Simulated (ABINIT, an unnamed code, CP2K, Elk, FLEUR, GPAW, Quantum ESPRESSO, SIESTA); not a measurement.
# One structure in several programs: BeO (P6_3mc, 4 atoms in the cell)

Self-consistent single point.

```
CELL_PARAMETERS angstrom
      2.66734     0.00000     0.00000
     -1.33367     2.30998     0.00000
      0.00000     0.00000     4.33226
ATOMIC_POSITIONS crystal
  Be 0.33333 0.66667 0.00016
  Be 0.66667 0.33333 0.50016
  O  0.33333 0.66667 0.37734
  O  0.66667 0.33333 0.87734
```

All programs got the same cell, k-point mesh and kind of occupations (some realise fixed ones as a very narrow smearing) (in the unnamed code's words: kpoints.mp_grid.grid = 7 7 4; scf.occupations.method = fixed); potentials, basis and cutoffs are each program's usual ones.

```
code                                                                                                                                model  pressure (GPa)  largest force (eV/Å)  gap on the mesh (eV)  k-points           cutoff
----------------  -----------------------------------------------------------------------------------------------------------------------  --------------  --------------------  --------------------  --------  ---------------
Elk                                        PBE, all-electron FP-LAPW, Elk's shipped species files, APW+lo basis with extra local orbitals               –                     –                 8.016        32       rgkmax 7.5
GPAW                                                                                         PBE, GPAW PAW datasets PBE (gpaw-data 1.0.1)               –                 0.020                 7.974        24           950 eV
Quantum ESPRESSO                                                                           PBE, GBRV 1.5 ultrasoft (PBE) pseudopotentials           12.00                 0.016                 8.021        24            40 Ry
CP2K                                                              PBE, GPW, DZVP-MOLOPT-SR-GTH basis, GTH-PBE potentials (GTH_POTENTIALS)           13.65                     –                 7.964        99      grid 600 Ry
FLEUR                                                                        PBE, all-electron FLAPW (FLEUR), scalar-relativistic valence               –                     –                 8.073        24  Kmax 4.2 1/bohr
unnamed                                                                                                            PBE, default PAW files           10.46                 0.022                 7.982        24          default
ABINIT                                                           PBE, norm-conserving pseudopotentials (PseudoDojo nc-sr-05 PBE standard)           11.06                 0.026                 8.046        24            44 Ha
SIESTA            GGA PBE, numerical atomic orbitals TZP, PseudoDojo PBE standard norm-conserving potentials (rewritten from UPF to PSML)           12.77                 0.034                 7.980       102      grid 400 Ry
```

A dash marks a value that a program does not give, or that is left out as unsure.

Gaps are read on the mesh.

The spread over the programs that give each value: pressure within 3.19 GPa; largest force within 0.018 eV/Å; gap on the mesh within 0.109 eV.

The starting cell comes from a database of computed structures (which also holds hypothetical and non-ambient phases and stackings), without a prior relaxation at this level. Its lattice was rescaled by a random factor within 2.5 % of one. On the unnamed code's run: In the base run, with a pressure of about 11 GPa the cell is away from its equilibrium volume at this level.

### Question
Why do the programs differ, and what cannot be compared?

### Answer
Differences of this kind can come from the potentials, where these differ, and from what each basis and cutoff leave unconverged. The valence holds different numbers of electrons (GPAW 16, Quantum ESPRESSO 20, CP2K 20, FLEUR 16, the unnamed code 16, ABINIT 20, SIESTA 20). The zero of total energies and Fermi levels follows the potentials and each program's conventions, so they are not compared here. CP2K and SIESTA use small atom-centred bases, whose incompleteness enters pressures, forces and empty levels differently from a plane-wave cutoff. Elk and FLEUR treat all electrons, but the usual bases taken here (sphere radii, linearisation, local orbitals, empty states) were not tested for convergence, so the values are no reference for the others. The unnamed code's pressure is given at a fixed set of plane waves, as the other plane-wave codes print theirs; with its correction for the finite basis it is 11.38 GPa (the shift of 0.92 GPa shows how far the cutoff is from converged). The pressure of GPAW is left out: its cutoff lies under the one at which its stress was checked. The programs reduce the same mesh by symmetry to different extents, which changes the work and not the result. In the pressure, CP2K (by 2.59) and SIESTA (by 1.71) lie more than 1 GPa from the median of the plane-wave programs.

Keys are those of the unnamed code.
